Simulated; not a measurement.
Starting geometry of a relaxation of a model of amorphous Al28O45W, as a machine-learned potential (CHGNet) left it. It is a model cell: composition and starting density were chosen by hand, and all elements were melted together.

```xyz
74
Lattice="9.3609 0.0000 0.0000 0.0000 9.3609 0.0000 0.0000 0.0000 9.3609" Properties=species:S:1:pos:R:3 pbc="T T T"
Al     3.9699     3.2687     1.4202
Al     6.6723     8.5456     3.6964
Al     7.2408     4.3926     0.3958
Al     6.2873     1.7820     0.0887
Al     2.1163     4.3172     3.4317
Al     8.5481     3.4865     4.3935
Al     4.5213     8.5701     8.1521
Al     8.6043     6.0828     2.0761
Al     4.8794     4.2627     5.0922
Al     1.7154     7.4038     4.6792
Al     6.5808     5.4556     3.5314
Al     8.8534     2.1601     7.3987
Al     2.3663     2.2913     5.0482
Al     6.4950     8.3480     1.2845
Al     6.0751     0.9065     6.3692
Al     4.8447     6.0325     9.3544
Al     0.3798     0.6799     3.4196
Al     2.6162     5.8305     7.2826
Al     3.7980     6.7359     2.9003
Al     1.0610     3.9963     0.3342
Al     9.3032     6.3659     7.7063
Al     9.1521     8.9277     6.4946
Al     6.5480     7.0232     6.1908
Al     6.2896     1.9992     2.9504
Al     3.6160     0.1218     3.0296
Al     2.1830     1.5704     8.0262
Al     4.2697     3.2655     7.5590
Al     6.9511     4.1371     7.1655
O      6.1794     0.7326     4.4373
O      5.7026     7.6556     9.2696
O      6.1488     5.3028     6.0942
O      5.6533     2.8214     6.4528
O      8.4301     1.8979     3.4596
O      7.4834     2.7981     8.5857
O      5.2181     8.2592     2.6175
O      7.8643     7.9558     2.3511
O      2.1185     1.0506     3.7742
O      2.7768     9.3423     8.7234
O      3.2855     8.1185     4.2252
O      8.9213     4.4607     1.1413
O      8.3493     3.4275     6.2033
O      0.8762     1.0156     6.7657
O      8.4397     5.1802     3.6480
O      7.9202     5.3343     8.2347
O      2.1561     3.6620     1.7676
O      5.3596     0.8917     8.2279
O      1.4203     6.6520     6.2672
O      4.0152     5.4672     1.4325
O      1.0243     3.4252     4.5331
O      6.4151     3.5872     3.9365
O      5.9388     3.1402     1.2742
O      6.8132     7.0609     4.4811
O      3.5054     3.4389     4.2090
O      5.5333     4.5544     8.5701
O      3.6963     6.8804     8.1952
O      7.7998     0.7426     6.8275
O      8.2043     7.3987     6.6860
O      3.6225     4.6149     6.5551
O      3.1636     2.0488     6.6238
O      3.4525     2.7818     9.0689
O      2.9703     8.2162     1.7109
O      4.4072     1.6451     2.4236
O      0.3337     8.6333     4.6497
O      4.8226     5.6368     3.8781
O      1.3316     5.2850     8.4183
O      0.6699     6.9091     1.3028
O      0.7952     2.5410     8.6826
O      0.6492     0.3457     1.6061
O      0.4388     8.1023     8.3568
O      5.4616     8.4321     6.5596
O      6.7694     0.7474     1.4117
O      2.0884     6.0611     3.5132
O      6.8127     5.7262     1.6421
W      1.4420     8.4205     0.6050
```

The numbers are results of PBE, scalar-relativistic without spin-orbit coupling (plane waves to 420 eV, PAW), not measurements. Sampling: the zone centre alone; Fermi-Dirac width 0.02 eV; no spin polarisation. The cell may change its shape at fixed volume.

Bonds are counted up to Al-Al 2.66 Å, Al-O 2.36 Å, Al-W 2.85 Å, O-O 1.58 Å, O-W 2.51 Å, W-W 3.04 Å. Two cations that share two anions don't count as bonded, nor two that share one unless they lie closer than Al-Al 2.59 Å, Al-W 2.77 Å, W-W 2.95 Å.

### Question
What does the relaxation do?

### Answer
The energy falls by 38 meV/atom in 32 steps, and the largest force component goes from 1.28 to 0.025 eV/Å. The calculation finished and met its thresholds. Stress components of up to 0.5 GPa stay. Mean coordination at one set of cut-offs (metal atoms count anions alone where O, N, F or Cl are present): Al 4.79 to 4.61, O 3.09 to 3.00, W 5.00 to 6.00.

### Question
Which 6 atoms move most, and how (Å, apart from the cell's own change and a common shift)?

### Answer

```json
[
 {"atom": "O71", "dx": "-0.32", "dy": "-0.86", "dz": "-1.35"},
 {"atom": "O55", "dx": "-0.94", "dy": "-0.38", "dz": "0.61"},
 {"atom": "O51", "dx": "0.87", "dy": "-0.39", "dz": "0.31"},
 {"atom": "Al24", "dx": "0.83", "dy": "0.33", "dz": "0.29"},
 {"atom": "O46", "dx": "-0.35", "dy": "0.65", "dz": "0.22"},
 {"atom": "O60", "dx": "-0.52", "dy": "0.56", "dz": "-0.03"}
]
```
